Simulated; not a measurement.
## CdSe under a change: uniaxial strain ε_zz = +2.50 %

The parent structure is CdSe in the zinc blende structure (space group F-43m, No. 216; a = 6.0816 Å). Axes: x, y, z lie along the cube axes.

Now apply this change: uniaxial strain ε_zz = +2.50 %, all other strain components held at zero, atoms relaxed at fixed cell.

Computed with PBEsol (PAW, scalar-relativistic without spin-orbit coupling). k-mesh 9×9×9 (Γ-centred); smearing 0.05 eV (Fermi–Dirac).

The shortest interatomic distance grows by 0.0221 Å (2.633 Å → 2.656 Å) and the energy increases by 3.4 meV/atom. The pressure (mean of the normal stresses, compression positive) goes from zero to -1.22 GPa and the band gap shrinks by 0.076 eV to 0.41 eV. The gap character is still direct at Γ and the electron mass changes from 0.049 mₑ (at Γ) to 0.049 mₑ along z, 0.043 mₑ across (at Γ). The valence-band top at Γ (three highest levels, from the VBM) changes from 0.00, 0.00, 0.00 eV to 0.00, 0.00, -0.08 eV and the stress (xx, yy, zz, yz, xz, xy; compression positive) amounts to (-1.06, -1.06, -1.55, 0.00, 0.00, 0.00) GPa.

Masses are band curvatures over ±0.01 Å⁻¹ around the edge. No phonon test of stability was made. Labels are those of the standard path for the cell's own space group.
